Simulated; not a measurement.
BaAl4 (I4/mmm, No. 139) was calculated with PBEsol+SOC (PAW).

Input file:

Input:
```yaml
crystal:
  lattice:
    - [-2.265, 2.265, 5.55]
    - [2.265, -2.265, 5.55]
    - [2.265, 2.265, -5.55]
  atoms:
    - { symbol: Ba, position: [0.0, 0.0, 0.0] }
    - { symbol: Al, position: [0.75, 0.25, 0.5] }
    - { symbol: Al, position: [0.25, 0.75, 0.5] }
    - { symbol: Al, position: [0.38, 0.38, 0.0] }
    - { symbol: Al, position: [0.62, 0.62, 0.0] }
basis:
  ecutwfc: 520
  ecutrho_ratio: 4
  xc_grid: 2
kpoints:
  mp_grid: { grid: [18, 18, 18] }
hamiltonian:
  xc: pbesol
  dispersion: none
  pseudopotentials: { kind: paw }
scf:
  occupations: { method: fermi_dirac, width: 0.05 }
  convergence: { dr2_threshold: 0.0000000005 }
output:
  forces: true
  stress: true
  eigenvalues: true
magnetization:
  noncollinear: true
  spin_orbit: true
```

**Question.** How many irreducible k-points, plane waves at Γ does the program set up, and what pressure does the run end with?

**Answer.** 480 irreducible k-points, 3073 plane waves at Γ; P = 0.49 GPa, so the cell is compressed on average and its volume would grow at this level.

Excerpt of the program's output:

```
Crystal: 5 atoms, lattice volume = 113.891 Å³
Basis set: ecut = 520 eV, 3073 PW (Γ), FFT grids on a1+a3, a2+a3, a3, exchange–correlation on 72×72×96 points (8 copies of the dense FFT grid, shifted against one another)
Bands: 32, of which v1, the nominal top of the filled ones, is band 22 counted from 1 (21 counted from 0)
Symmetry: 16 space group operations + 16 with time reversal
k-points: 480 of 5832
Initial density: superposition of atomic densities (chi_scale 0.1, normalization cell, long waves kept (reshape's long-wave potential 0.00 eV rms))
Functional: x = pbesol(κ = 0.804, μ = 0.12345679012345678), c = pbesol(β = 0.046)
spin=Noncollinear: Kerker preconditioning applied to the charge; magnetization (m_x, m_y, m_z) channels mix plain (no charge-response kernel on spin).
SCF 1 converged in 8 iterations: F = -7966.711303 eV  dr2 = 2.87e-10
SCF converged after 8 iterations
Free energy (F): -7966.711303 eV
Internal energy: -7966.699864 eV  (E = F + TS)
E sigma→0 (E₀):  -7966.705583 eV
Fermi energy:    7.520712 eV
--- Stress (GPa, compression-positive) ---
        0.174398       0.000000      -0.000000
        0.000000       0.174398       0.000000
        0.000000       0.000000       1.130329
  P = ⅓ Tr σ = 0.4930 GPa (4.930 kbar)
```

The PAW data were made under PBE.

Note: cell and atoms aren't relaxed at this level (pressure 0.5 GPa).

The result took very roughly 7 core-minutes.
